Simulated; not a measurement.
## Point defects in LiTaO3

Start from a 20-atom supercell of LiTaO₃ (space group R3c, No. 161) at its relaxed geometry.

```
CELL_PARAMETERS angstrom
      5.13899     0.00000     0.00000
      0.00000     5.93400     4.58828
      0.00000    -2.96700     4.58828
ATOMIC_POSITIONS crystal
  Li 0.00000 0.70537 0.41074
  Li 0.50000 0.20537 0.91074
  Li 0.00000 0.20537 0.41074
  Li 0.50000 0.70537 0.91074
  Ta 0.00000 0.98855 0.97710
  Ta 0.50000 0.48855 0.47710
  Ta 0.00000 0.48855 0.97710
  Ta 0.50000 0.98855 0.47710
  O  0.87638 0.74668 0.00911
  O  0.37638 0.24668 0.50911
  O  0.30394 0.56637 0.18943
  O  0.80394 0.06637 0.68943
  O  0.81968 0.44274 0.31305
  O  0.31968 0.94274 0.81305
  O  0.19606 0.56637 0.68943
  O  0.69606 0.06637 0.18943
  O  0.12362 0.24668 0.00911
  O  0.62362 0.74668 0.50911
  O  0.68032 0.44274 0.81305
  O  0.18032 0.94274 0.31305
```

One neutral defect a cell, atoms relaxed at fixed cell.

Method: DFT with PBEsol, PAW potentials and a 420 eV plane-wave cutoff, no spin-orbit coupling, earlier PAW set.

```csv
variant,gap of the supercell,total moment of the cell
perfect supercell,3.80 eV,–
"O on a Li site (antisite), unshaken start",0.96 eV,3.0 μB
Ta interstitial (started 1.81 Å from the nearest host atom),zero,0.0 μB
Ta on a O site (antisite),zero,0.0 μB
```

Other magnetic orders, which the real material may have, were not ruled out. In so small a cell the defect repeats every few ångströms: this is an ordered compound, not a dilute defect. A case with no gap was solved on a k-mesh chosen for an insulator, which is coarse for it. The O antisite started exactly on the Li site, with no atom shaken, and may sit on a saddle; the other defects started slightly shaken. Spin-orbit coupling, missing from the scalar runs, can matter with Ta. Seeded moments were not kept for Ta interstitial (started 1.81 Å from the nearest host atom) and Ta on a O site (antisite). No Hubbard U is applied, and correlation can decide whether such a compound is a metal. Where the two band edges lie in opposite spin channels, the gap is a spin-flip gap.
